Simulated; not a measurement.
A calculation on CdI2 (P6₃mc, No. 186, 6 atoms in the cell; start mp-28248; a measured phase of this formula has another space group) returned lattice constant a 4.242 Å, lattice parameter c 13.657 Å, equilibrium volume per atom 35.47 Å³/atom.

**Question.** Which level of theory produced these numbers?
A) PBEsol
B) PBE-D3(BJ)
C) LDA
D) PBE

**Answer.** B, PBE-D3(BJ)

The others give: LDA 4.164 Å, 13.308 Å, 33.30 Å³/atom; PBEsol 4.221 Å, 13.950 Å, 35.88 Å³/atom; PBE 4.330 Å, 15.497 Å, 41.93 Å³/atom.

Unless a cell is named, each level is at its own relaxed cell (LDA 33.30, PBE 41.93, PBE-D3(BJ) 35.47, PBEsol 35.88 Å³/atom).

Caveats: the relaxation could not lower the start's symmetry, so the cell can be a saddle point above a distorted one (LDA, PBEsol, PBE, PBE-D3(BJ)). The program's density-functional and Hartree–Fock values are scalar-relativistic unless marked +SOC, with PAW data made under PBE.

A start named mp-… is a Materials Project structure, which need not be a measured phase.
